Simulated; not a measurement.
Consider a periodic stack without vacuum, wurtzite AlN (0 0 1) on corundum In2O3 (0 0 1) (film strained to the substrate, faces as cut): substrate slab In12O18, film Al18N18, surface cells [[0, 1], [-1, 0]] and [[-1, 1], [-2, -1]], film strained by +2.8 and +2.8 %, faces In/In and N/Al as cut (like faces can put a slab off its formula). Its start:

```
CELL_PARAMETERS angstrom
      5.57570     0.00000    -0.02202
      2.78785     4.82870     0.00101
      0.34652    -2.33432    29.86615
ATOMIC_POSITIONS crystal
  In 0.65088 0.73148 0.09453
  In 0.98023 0.07076 0.10797
  In 0.33144 0.37893 0.04797
  In 0.29402 0.43292 0.17338
  O  0.93397 0.44773 0.14646
  O  0.69349 0.36384 0.06199
  O  0.64294 0.05332 0.14656
  O  0.98007 0.74849 0.06216
  O  0.32931 0.76022 0.14622
  O  0.30838 0.03977 0.06263
  In 0.93641 0.13687 0.25510
  In 0.26286 0.48138 0.27968
  In 0.61972 0.77700 0.19729
  In 0.57879 0.84387 0.33931
  O  0.21935 0.86247 0.31226
  O  0.97708 0.75339 0.22956
  O  0.92049 0.46413 0.31226
  O  0.28213 0.15792 0.22965
  O  0.62083 0.16500 0.31234
  O  0.57207 0.46408 0.22964
  In 0.22346 0.54970 0.43002
  In 0.55040 0.89423 0.44365
  In 0.90812 0.18653 0.36060
  In 0.86487 0.23916 0.47310
  O  0.48335 0.26348 0.47958
  O  0.25622 0.17319 0.39576
  O  0.24095 0.86238 0.48206
  O  0.57281 0.55890 0.39746
  O  0.89030 0.60881 0.48175
  O  0.87358 0.87688 0.39783
  Al 0.53079 0.28155 0.56153
  Al 0.21160 0.92584 0.54523
  Al 0.87244 0.61511 0.54499
  Al 0.84156 0.31675 0.64413
  Al 0.51548 0.96878 0.62706
  Al 0.17543 0.64896 0.62788
  N  0.51879 0.31008 0.63120
  N  0.18074 0.98115 0.64262
  N  0.84363 0.65182 0.64256
  N  0.86907 0.27360 0.54771
  N  0.53069 0.93800 0.56177
  N  0.18806 0.62261 0.56342
  Al 0.48498 0.35305 0.72056
  Al 0.16820 0.00575 0.70849
  Al 0.82628 0.68877 0.70834
  Al 0.80838 0.38555 0.79061
  Al 0.47110 0.04474 0.78749
  Al 0.13139 0.72389 0.78759
  N  0.47296 0.38536 0.79008
  N  0.13323 0.05645 0.79369
  N  0.80296 0.71762 0.79371
  N  0.82280 0.34955 0.71337
  N  0.49002 0.01980 0.71955
  N  0.15724 0.68499 0.71937
  Al 0.44840 0.41907 0.86232
  Al 0.11690 0.08476 0.86256
  Al 0.78340 0.75289 0.86260
  Al 0.76242 0.45153 0.93313
  Al 0.42994 0.11712 0.93210
  Al 0.09642 0.78479 0.93291
  N  0.42771 0.45377 0.93876
  N  0.09509 0.11987 0.93624
  N  0.76219 0.78596 0.93609
  N  0.77896 0.41950 0.86380
  N  0.44946 0.08940 0.86389
  N  0.11942 0.74977 0.86392
```

The start was prepared with a machine-learned potential, and the result is one local minimum, with the in-plane cell held and forces under 0.04 eV/Å; the film can end far from its bulk form.

Method: PBE (plane waves to 420 eV, PAW). No spin–orbit coupling; the runs are not spin-polarised; PBE gaps are too small against experiment. Its k-point mesh 5×5×1, Fermi–Dirac width 0.05 eV.

**Question.** Predict the relaxed interface.

**Answer.** 
- interface area: 26.9 Å²
- period: 30.06 Å
- gaps between the outermost planes at the two interfaces: 1.84 and 2.18 Å
- In–N contacts across the interfaces within 1.22 times the sum of covalent radii: 2, mean 2.22 Å
- Al–In contacts across the interfaces within 1.22 times the sum of covalent radii: 2, mean 2.95 Å
- Al–O contacts across the interfaces within 1.22 times the sum of covalent radii: 2, mean 1.90 Å
- two interfaces: unlike, so that offsets are their mean
